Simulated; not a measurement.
HfO2 under a change: uniaxial stress, 8 GPa tension along z

Consider HfO2 (space group Pca2_1, No. 29; a = 5.247 Å, b = 5.031 Å, c = 5.060 Å). Axes: x, y, z lie along a, b, c of the conventional cell.

The change: uniaxial stress, 8 GPa tension along z, with the cell and atoms free to relax against it.

Computed with r2SCAN (plane waves to 500 eV, PAW, scalar-relativistic without spin-orbit coupling), earlier PAW set. k-mesh 5×5×5 (Γ-centred); smearing 0.05 eV (Fermi–Dirac).

| quantity | base | changed | shift |
|---|---|---|---|
| space group | Pca2_1 (No. 29) | Pca2_1 (No. 29) | – |
| shortest interatomic distance | 2.031 Å | 2.031 Å | 0.000 Å |
| energy relative to the base (free energy F) | 0 meV/atom | +6.2 meV/atom | +6.2 meV/atom |
| band gap | 4.97 eV | 4.90 eV | -0.07 eV |
| gap character | indirect, Γ → k = (0.200, 0.400, 0.400) in the run's primitive reciprocal basis | indirect, Γ → k = (0.200, 0.400, 0.400) in the run's primitive reciprocal basis | – |
| smallest direct gap | 5.17 eV | 5.03 eV | -0.14 eV |
| width of the top valence band | 0.83 eV | 0.83 eV | 0.00 eV |
| valence-band top at Γ (three highest levels, from the VBM) | 0.00, -0.06, -0.18 eV | 0.00, -0.03, -0.16 eV | – |
| strain response (xx, yy, zz) | – | (−0.40, −0.59, +2.25) % | – |
| secant Young's modulus along z | – | 360 GPa | – |
| mean lateral Poisson ratio | – | 0.22 | – |

With Hf present, leaving out spin-orbit coupling can change the band edges. Stability under load was not tested beyond the relaxation. This is not the structure that HfO2 has at room temperature and ambient pressure.

The program is a code for electronic structure.
